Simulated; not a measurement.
**Br on the 1x1 (0001) surface of hcp Ru, one in a 1x1 cell, started at the site 'bridge Ru-Ru (span 2.7 Å)'**

All values below come from PBE (plane waves to 420 eV, PAW).

Set-up: a full monolayer, with Br atoms crowded to 2.7 Å from each other; 5 atoms, 6.3 Å thick at the start under the adsorbate (thin: gaps and levels are the slab's own); mesh 12x12x1; 0.1 eV smearing; dipole correction on; 2 atoms held, the rest relaxed; held to the start's symmetry, so lower structures may exist; no spin, no spin-orbit, no U, no dispersion correction. At the end it is bonded to 3 Ru. In PBE this state lies 0.42 eV over the lowest of the starts that converged ('top Ru').

| Item | Value |
|---|---|
| adsorption energy against ½ Br2(g) | 0.56 eV |
| work function of the top face | 4.02 eV |
| change of the work function | -0.98 eV |
| change of the step from the bottom to the top vacuum level, against the clean slab | -0.92 eV |
| energy released by relaxation | 0.039 eV |
| height of the binding atom over the mean of the host atoms within 0.3 Å of the top one | 242.5 pm |
| distance from the binding atom to the nearest Ru of each layer, from the top layer down | 2.86 Å, 4.71 Å, 6.83 Å |
| largest move of a host atom | 0.02 Å |
| note | in the relaxation the adsorbate left its starting site by 0.7 Å |
| cost | about 2.2 core-minutes (a rough figure) |

A negative adsorption energy means that the adsorbate is more stable on the surface than in its reference.
